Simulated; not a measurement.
Consider Cu in the fcc (Cu type) structure (space group Fm-3m, No. 225; a = 3.5638 Å). Axes: x, y, z lie along the cube axes.

Calculations: PBEsol (PAW; 420 eV plane waves; no spin-orbit coupling).

Strains are applied to the cell and any free atomic positions relax; under biaxial strain the out-of-plane vector relaxes too.

One change was made to it. Results:

| quantity | base | after |
|---|---|---|
| energy relative to the base (free energy F) | 0 meV/atom | +6.8 meV/atom |
| pressure (mean of the normal stresses, compression positive) | 0.0 GPa | -3.5 GPa |
| volume per atom | 11.32 Å³ | 11.58 Å³ |

**Question.** Name the change that was made.
A. tensor shear ε_xz = −1.44 %
B. biaxial strain +1.75 %, plane normal [111], relaxed out of plane
C. uniaxial strain ε_xx = +0.72 %
D. uniaxial strain ε_zz = −4.66 %
E. isotropic strain +1.32 %

**Answer.** B, biaxial strain +1.75 %, plane normal [111], relaxed out of plane. For comparison, the energy relative to the base in the other runs: uniaxial strain ε_xx = +0.72 % gives +0.4 meV/atom; tensor shear ε_xz = −1.44 % gives +3.0 meV/atom; isotropic strain +1.32 % gives +8.9 meV/atom; uniaxial strain ε_zz = −4.66 % gives +18 meV/atom.

In a metal, anisotropic stresses and small strain energies converge slowly with the k-mesh, which is 22×22×22 here. Whether these cells are dynamically stable was not tested. All final runs are without spin polarisation.
